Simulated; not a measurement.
## Cu2ZnSnS4: energy against strain

Cu2ZnSnS4 (I-4, 18.809 Å³/atom and stress up to 0.01 GPa in the relaxed cell, c along z) under an equal strain ε in the (001) plane with the normal axis free, as in a coherent film. LDA in a plane-wave DFT program (PAW, default set), 420 eV, 9×9×9 Γ-centred mesh, Fermi-Dirac smearing 0.05 eV; ions are relaxed, or left where forces stay under 0.02 eV/Å, within the symmetry of each cell. Against the start cell, which lies near the measured one, the relaxed cell differs by -6.1 % in volume and -1.9 % in c; the values below rest on it.

Here s stands for strain and y for E less E0.

```
strain (%)  E less E0 (meV/atom)
----------  --------------------
-1.50                       2.54
-0.75                       0.63
0.00                        0.00
0.75                        0.60
1.50                        2.38
3.00                           ?
```

Q: Fit y against s with a parabola, and predict the withheld value at s = 3.00.

A: Least squares gives y = 0.000 - 0.0467·s + 1.0933·s². Residuals (row less fit): 0.010, -0.020, 0.000, 0.020, -0.010; standard error 0.022 (degrees of freedom: 2). The quadratic coefficient over the volume, 1.0933 meV × 10⁴ × 0.1602 / 18.809 Å³, is the biaxial elastic modulus of this plane = 93.1 ± 0.9 GPa (± standard error of the fit, which holds the terms cut off). At the withheld row, y = 0.000 - 0.0467 × 3.00 + 1.0933 × 3.00² = 9.700 meV/atom. The calculation gives 9.30 meV/atom, 0.400 meV/atom below the prediction (4.3 % of the range of y in the table). The row lies outside the fitted rows, so this is an extrapolation. From the scatter of the fitted rows alone, a prediction at this place has a standard error of 0.092 meV/atom, so the miss is 4.3 times that.

A polynomial of degree 3 through the 8 other runs of the series gives 9.30 there, so most of the miss is curvature that the fit leaves out. This level leaves no gap over 0.05 eV at strain 3.00 %. The start is a measured cell from the literature; how it stands against other phases or cation orders wasn't checked. Rows are the converged runs of the series near zero and its far end; series whose fitted rows scatter by over a few per cent of the range, as at a crossing or softening among them, aren't shown in this form, nor equations of state whose B0' disagrees with the runs' pressures. Most that stay on the fit to the last digits aren't either.
